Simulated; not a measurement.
**Response to strain in InPd**

Base system: InPd in the CsCl type structure (space group Pm-3m, No. 221; relaxed with 0.1 eV smearing).

```yaml
crystal:
  lattice:
    - [3.24799, 0.00000, 0.00000]
    - [0.00000, 3.24799, 0.00000]
    - [0.00000, 0.00000, 3.24799]
  atoms:
    - { symbol: In, position: [0.50000, 0.50000, 0.50000] }
    - { symbol: Pd, position: [0.00000, 0.00000, 0.00000] }
```

Cartesian axes are those of the cell as printed.

Strains are applied to the cell and any free atomic positions relax.

All numbers come from DFT with PBEsol, PAW potentials and a 420 eV plane-wave cutoff, no spin-orbit coupling.

Candidates:
(a) uniaxial strain ε_zz = +0.50 %
(b) uniaxial strain ε_zz = +1.50 %
(c) uniaxial strain ε_zz = −3.00 %

Notes on the quantities. energy relative to the base: free energy F.

Order them by energy relative to the base, highest first.

(c) uniaxial strain ε_zz = −3.00 % (+8.1 meV/atom), (b) uniaxial strain ε_zz = +1.50 % (+1.8 meV/atom), (a) uniaxial strain ε_zz = +0.50 % (+0.2 meV/atom)

No phonon test of stability was made. The final runs are not spin-polarised.
